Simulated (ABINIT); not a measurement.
Worked example: relaxation of the atoms of TlBr (P4mm, 2 atoms in the cell) in ABINIT.

Level of theory: LDA (PW92), norm-conserving pseudopotentials (PseudoDojo nc-sr-04 LDA standard) (plane waves; ABINIT).

Input as run:

```
# TlBr, PseudoDojo nc-sr-04 LDA standard
pp_dirpath "./"
pseudos "Tl.upf, Br.upf"
acell 3*1.0
rprim
         7.5626272590    0.0000000000    0.0000000000
         0.0000000000    7.5626272590    0.0000000000
         0.0000000000    0.0000000000    7.5626272590
natom 2
ntypat 2
znucl 81 35
typat 1 2
xcart
         0.0000000000    0.0000000000    0.1500018395
         2.0009850000    2.0009850000    2.0009850000
      Angstrom
ecut 31
occopt 3
tsmear 0.00036749
nband 15
kptopt 1
ngkpt 5 5 5
nshiftk 1
shiftk 0 0 0
nstep 50
tolvrs 1.0e-12
ionmov 22
ntime 40
tolmxf 0.000389
prtwf 0
prtden 0
prtvol 1
```

Output, abridged:

```
--- !BeginCycle
solver: {iscf: 7, nstep: 50, nline: 4, wfoptalg: 0, }
tolerances: {tolvrs: 1.00E-12, }
...

     iter   Etot(hartree)      deltaE(h)  residm     vres2
 ETOT  1  -76.304162590534    -7.630E+01 3.553E-01 9.159E+01
 ETOT  2  -76.506236643025    -2.021E-01 2.068E-02 1.348E+01
 ETOT  3  -76.509706028931    -3.469E-03 1.878E-03 5.715E-01
 ETOT  4  -76.509750902067    -4.487E-05 1.727E-03 2.993E-02
 ETOT  5  -76.509754526642    -3.625E-06 5.278E-04 1.149E-03
   [... 4 lines left out ...]
 ETOT 10  -76.509754831977    -3.908E-12 4.297E-05 4.111E-10
 ETOT 11  -76.509754831974     3.155E-12 4.584E-05 2.227E-11
 ETOT 12  -76.509754831975    -4.121E-13 3.427E-05 1.126E-12
 ETOT 13  -76.509754831975    -3.126E-13 2.396E-05 5.674E-14
 At SCF step   13       vres2   =  5.67E-14 < tolvrs=  1.00E-12 =>converged.

 Cartesian components of stress tensor (hartree/bohr^3)
  sigma(1 1)=  1.01872872E-04  sigma(3 2)=  0.00000000E+00
  sigma(2 2)=  1.01872872E-04  sigma(3 1)=  0.00000000E+00
  sigma(3 3)=  9.94305082E-05  sigma(2 1)=  0.00000000E+00

---OUTPUT-----------------------------------------------------------------------

 Cartesian coordinates (xcart) [bohr]
  0.00000000000000E+00  0.00000000000000E+00  2.83462396084068E-01
  3.78131362950000E+00  3.78131362950000E+00  3.78131364601218E+00
 Reduced coordinates (xred)
  0.00000000000000E+00  0.00000000000000E+00  3.74820001536807E-02
  5.00000000000000E-01  5.00000000000000E-01  5.00000002183392E-01
 Cartesian forces (fcart) [Ha/bohr]; max,rms= 2.60878E-04 1.50618E-04 (free atoms)
   [... lines left out ...]
 At Broyd/MD step   1, gradients are converged :
 Fermi (or HOMO) energy (hartree) =   0.08975   Average Vxc (hartree)=  -0.35143
   [... lines left out ...]
total_energy        : -7.65097548319750E+01
total_energy_eV     : -2.08193630776736E+03
band_energy         : -3.95256864871645E+00
...

-Cartesian components of stress tensor (GPa)         [Pressure= -2.9733E+00 GPa]
- sigma(1 1)=  2.99720288E+00  sigma(3 2)=  0.00000000E+00
- sigma(2 2)=  2.99720288E+00  sigma(3 1)=  0.00000000E+00
- sigma(3 3)=  2.92534605E+00  sigma(2 1)=  0.00000000E+00

 Calculation completed.
```

The forces at the start were already below tolmxf, so the run stopped at once and no atom moved. The results are those of the displaced starting structure, not of a relaxed one.

Summary of the result:
```
Property                                               Result
------------------------------------------------  -----------
Free energy E − TS                                -2081.94 eV
Top of the valence band (on the code's own zero)      1.55 eV
Gap on the k-point mesh                               2.44 eV
Pressure                                            -2.97 GPa
Largest force (vector length)                      0.013 eV/Å
Relaxation steps                                            1
```

The starting cell has typed, rounded lattice constants, without a prior relaxation at this level. Its lattice was rescaled by up to half a per cent. For this run, on top of that: one atom moved by 0.15 angstrom. Spin-orbit coupling is off. The 5×5×5 mesh has no points on the zone boundary, so the true gap at this level can be smaller than the one on the mesh. The relaxation keeps the symmetry of its start, so its end need not be a minimum.

Cost on one core of a shared machine: roughly 50 s.
